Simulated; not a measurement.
## Worked sum: formation energy of GaCu3H6(ClO3)2 (R-3m) from the elements

We look at the formation energy of GaCu3H6(ClO3)2 (R-3m) from the elements. Reaction: Ga (Cmce) + 3 Cu (fcc) + Cl2 (gas) + 3 H2 (gas) + 3 O2 (gas) → GaCu3H6(ClO3)2 (R-3m). The sign is products less reactants. The value is per atom of the solid.

GaCu3H6(ClO3)2 (R-3m), 18 atoms in the cell; despite the way the formula is grouped, this is a hydroxide chloride, GaCu3(OH)6Cl2, of the herbertsmithite type, not a chlorate; this is a structure built by hand that this text hasn't matched to a measured one; metallic (partly filled levels) with PBE; spin state with PBE: no moments. Conventional cell: a = 7.1720 Å, b = 7.1720 Å, c = 13.4300 Å, α = 90.00°, β = 90.00°, γ = 120.00°.

The program with PAW potentials; structures come from PBE relaxations, nuclei static, no net charge. The program runs with its default PAW set. Other levels take these structures. The lattices are those relaxed with PBE, so at other levels the solids can be strained, which adds to the spread. Larger cells are relaxed on a coarser mesh till forces fall under 0.03 eV/Å, which some starts already meet. A dispersion term (D3(BJ), or D4 for r2SCAN) was computed beside these levels and is taken off wherever the name lacks it. The d electrons get no Hubbard U.

Total energies of the cells in eV, at zero smearing width. They compare only within one column; the weights balance every element.

```tsv
cell	atoms	weight	PBE	PBE+D3(BJ)
GaCu3H6(ClO3)2 (R-3m)	18	+4	-29319.38650	-29321.81554
Ga (Cmce)	4	−1	-15132.08234	-15133.22259
Cu (fcc)	1	−12	-6625.17461	-6625.75037
Cl2 (gas)	2	−4	-2158.88836	-2158.91685
H2 (gas)	2	−12	-31.74439	-31.74691
O2 (gas)	2	−12	-1129.93688	-1129.94420
```

PBE: 4 × (-29319.38650) − (-15132.08234) − 12 × (-6625.17461) − 4 × (-2158.88836) − 12 × (-31.74439) − 12 × (-1129.93688) = -67.640 eV; dividing by 72 atoms gives -0.94 eV/atom.

PBE+D3(BJ): 4 × (-29321.81554) − (-15133.22259) − 12 × (-6625.75037) − 4 × (-2158.91685) − 12 × (-31.74691) − 12 × (-1129.94420) = -69.074 eV; dividing by 72 atoms gives -0.96 eV/atom.

What follows from the PBE value: A formula unit of GaCu3H6(ClO3)2 has 18 atoms, so it forms with -0.9394 × 18 = -16.909 eV, or -1631.5 kJ/mol at 96.485 kJ/mol per eV.
